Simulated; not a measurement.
## Cd₂SnO₄ (space group Pbam, No. 55)

Cd$_{2}$SnO$_{4}$ is modelled in the orthorhombic space group Pbam (No. 55), Pearson symbol oP14. Lattice parameters: a = 5.5712 Å, b = 9.9287 Å, c = 3.1994 Å, α = 90.00°, β = 90.00°, γ = 90.00°. Cd on 4h has 6 O at 2.260–2.418 Å (trigonal prismatic). Sn on 2a is coordinated by 6 O at 2.061–2.110 Å (octahedral). O1 on 4g is surrounded by 1 Sn at 2.061 Å and 4 Cd at 2.327–2.339 Å. O2 on 4h is surrounded by 2 Sn at 2.110 Å and 1 Cd at 2.260 Å and 1 Cd at 2.418 Å. (Neighbours: up to the widest gap in distance over summed covalent radii, below 1.35, at either atom; cation-cation and far metal-metal contacts left out.)

All numbers come from PBEsol, PAW, 420 eV (no spin-orbit coupling). Settings: 5×3×8 k-points, 0.05 eV Fermi–Dirac smearing.

```json
{
  "volume_per_atom": "12.64 Å³",
  "density": "7.65 g/cm³",
  "band_gap": "0.48 eV, indirect, midpoint of T–Z (0, 0.25, 0.5) → Γ",
  "Electron mass (principal values)": "0.12, 0.14, 0.15 mₑ",
  "Lowest conduction-band minima above the VBM": "Γ 0.48 eV",
  "total_energy": "-3508.677 eV/atom (σ→0; compares only within this code and set-up)"
}
```

Effective masses come from finite differences of ±0.01 Å⁻¹. Stability against distortions was not tested.
